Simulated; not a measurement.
Input:

```yaml
crystal:
  lattice:
    - [0.00000, 2.42808, 2.40380]
    - [2.42808, 0.00000, 2.40380]
    - [2.42808, 2.42808, 0.00000]
  atoms:
    - { symbol: Y, position: [0.00000, 0.00000, 0.00000] }
    - { symbol: N, position: [0.50000, 0.50000, 0.50000] }
```

No spin polarisation.

Method: PBEsol (plane waves to 420 eV, PAW, no SOC). k-mesh 12×12×12 (Γ-centred); smearing 0.05 eV (Fermi–Dirac).

Q: Predict the pressure, band gap and space group.

A: The pressure (mean of the normal stresses, compression positive) is 1.8 GPa, the band gap is zero and the space group is I4/mmm (No. 139).

The cells carry an imposed strain or load. Stability against distortions was not tested. All final runs are without spin polarisation. The cell was made from YN in the rock salt structure (space group Fm-3m, No. 225) by this change: uniaxial strain ε_zz = −1.00 %. A zero or small gap of YN can be the functional's error rather than a property of the material.

The program is a code for electronic structure.
